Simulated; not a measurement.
# Lattice parameter c of ZrTeSe (P4/nmm, No. 129, 6 atoms in the cell; start mp-1120787) at several levels of theory

No measured value is used here.

```csv
level (code),value (Å)
LDA,7.493
PBE,7.247
PBEsol,7.526
r²SCAN,7.211
```

The levels end in cells of two different shapes: a is 4.28 Å in LDA and 4.32 Å in PBEsol, but 4.60 Å in PBE and 4.61 Å in r²SCAN. The shorter c of the last two goes with a much wider square net of Te, and the two shapes may be separate minima, so the differences in c are no plain measure of how each functional binds. All four cells have the start's symmetry, and any of them can be a saddle point above a distorted one. Cutoffs differ between the levels. The program's density-functional and Hartree–Fock values are scalar-relativistic unless marked +SOC, with PAW data made under PBE.

A start named mp-… is a Materials Project structure, which need not be a measured phase.

The program is a quantum-chemistry and plane-wave code.
